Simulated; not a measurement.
zinc blende HgS, (111) cell, strained to InP (HgS held in this type, which need not be the stable form; held in plane at the lattice of InP): strain -0.53 and -0.53 % in plane, +0.44 % along the normal after relaxing.

```
CELL_PARAMETERS angstrom
      4.21436     0.00000     0.00000
     -2.10718     3.64974     0.00000
      0.00000     0.00000    10.42366
ATOMIC_POSITIONS crystal
  Hg 0.00000 0.00000 0.00082
  S  0.00000 0.00000 0.24918
  Hg 0.33333 0.66667 0.33416
  S  0.33333 0.66667 0.58251
  Hg 0.66667 0.33333 0.66749
  S  0.66667 0.33333 0.91584
```

Methods: PBE (plane waves to 420 eV, PAW); HSE06 (plane waves to 420 eV, PAW). Geometries and values that name no level are of the first. No spin–orbit coupling; with elements this heavy it can move edges by tenths of an eV. Its k-point mesh 9×9×3, Fermi–Dirac width 0.01 eV. HSE06 ran on meshes of its own (6×6×2); its edges and gaps are taken over the mesh and over extra points off it, mostly where PBE has its edges.

All levels ran on one geometry.

| level | mesh | gap (eV) | valence edge over the mean potential (eV) | conduction edge (eV) |
|---|---|---|---|---|
| PBE | 9×9×3 | under 0.05 | – | – |
| HSE06 | 6×6×2 | 0.32 | 1.49 | 1.80 |
